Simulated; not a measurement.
Consider PtSe₂ in the CdI2 type structure (space group P-3m1, No. 164; a = 3.772 Å, c = 4.821 Å; layered; relaxed with 0.1 eV smearing).

Structures relaxed with PBE-D3(BJ), scalar-relativistic without spin-orbit coupling.

Base:

Simulated powder pattern, Co Kα, λ = 1.79026 Å (kinematic, ideal powder, no thermal factors, no anomalous dispersion; the 14 strongest lines at most, above 2 %, up to 2θ = 90°):

```tsv
2θ (°)	I/Imax (%)	hkl
21.40	38	(001)
31.81	18	(100)
38.66	100	(011)
54.97	47	(102)
56.67	36	(110)
61.28	15	(111)
66.46	2.5	(200)
67.70	3.3	(003)
70.71	18	(201)
76.74	12	(103)
82.90	16	(022)
```

One thing is altered: the cell is scaled by 1.0300 in all directions, atoms relaxed at fixed cell.

**Question.** How do the reflections move or split?

**Answer.** 
Simulated powder pattern, Co Kα, λ = 1.79026 Å (kinematic, ideal powder, no thermal factors, no anomalous dispersion; the 14 strongest lines at most, above 2 %, up to 2θ = 90°):

```json
[
 {"2θ (°)": "20.77", "I/Imax (%)": "47", "hkl": "(001)"},
 {"2θ (°)": "30.86", "I/Imax (%)": "19", "hkl": "(100)"},
 {"2θ (°)": "37.49", "I/Imax (%)": "100", "hkl": "(011)"},
 {"2θ (°)": "53.24", "I/Imax (%)": "50", "hkl": "(012)"},
 {"2θ (°)": "54.87", "I/Imax (%)": "38", "hkl": "(110)"},
 {"2θ (°)": "59.31", "I/Imax (%)": "19", "hkl": "(111)"},
 {"2θ (°)": "64.29", "I/Imax (%)": "2.7", "hkl": "(200)"},
 {"2θ (°)": "65.47", "I/Imax (%)": "2.3", "hkl": "(003)"},
 {"2θ (°)": "68.35", "I/Imax (%)": "18", "hkl": "(201)"},
 {"2θ (°)": "74.12", "I/Imax (%)": "15", "hkl": "(103)"},
 {"2θ (°)": "79.99", "I/Imax (%)": "16", "hkl": "(202)"},
 {"2θ (°)": "89.47", "I/Imax (%)": "2.5", "hkl": "(210)"}
]
```

The indices refer to the base's conventional cell; one index is shown for lines that coincide.

The cells carry an imposed strain or load. No phonon test of stability was made. The final runs are not spin-polarised.
